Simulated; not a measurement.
# Effective masses and thermopower of AlAs under load (space group I-4m2)

Here is the system:

```yaml
crystal:
  lattice:
    - [0.00000, 2.81765, 2.90479]
    - [2.81765, 0.00000, 2.90479]
    - [2.81765, 2.81765, 0.00000]
  atoms:
    - { symbol: Al, position: [0.00000, 0.00000, 0.00000] }
    - { symbol: As, position: [0.75000, 0.75000, 0.75000] }
```

Level of theory: r2SCAN with spin-orbit coupling, rigid bands (plane waves, PAW). Condition of this run: uniaxial stress zz = -2 GPa (compression positive) (the target of the relaxation). Cell: cell and atoms relaxed with r2SCAN, then loaded as said.

```yaml
band_gap: 1.63 eV
electron conductivity mass (300 K, dilute): 0.40 (x), 0.40 (y), 0.26 (z) mₑ
hole conductivity mass (300 K, dilute): 0.47 (x), 0.47 (y), 0.68 (z) mₑ
effective density of states N_c (300 K): 1.2e19 cm⁻³
effective density of states N_v (300 K): 8.7e18 cm⁻³
density_of_states_mass_electrons: 0.62 mₑ
density_of_states_mass_holes: 0.49 mₑ
Seebeck coefficient, n-type 1e19 cm⁻³, 300 K: -235 μV/K
best n-type power factor at 300 K for τ = 10 fs (best axis; densities from 1e16 to 1e21 cm⁻³ tried, whether or not they can be reached): 7.1 μW/(cm·K²) at 3e19 cm⁻³
Seebeck coefficient, p-type 1e19 cm⁻³, 300 K: 272 μV/K
best p-type power factor at 300 K for τ = 10 fs (best axis; densities from 1e16 to 1e21 cm⁻³ tried, whether or not they can be reached): 10.4 μW/(cm·K²) at 3e20 cm⁻³
```

Rigid bands; masses and Seebeck coefficients take one relaxation time τ for all states and one kind of carrier; polarons and phonon drag are left out.
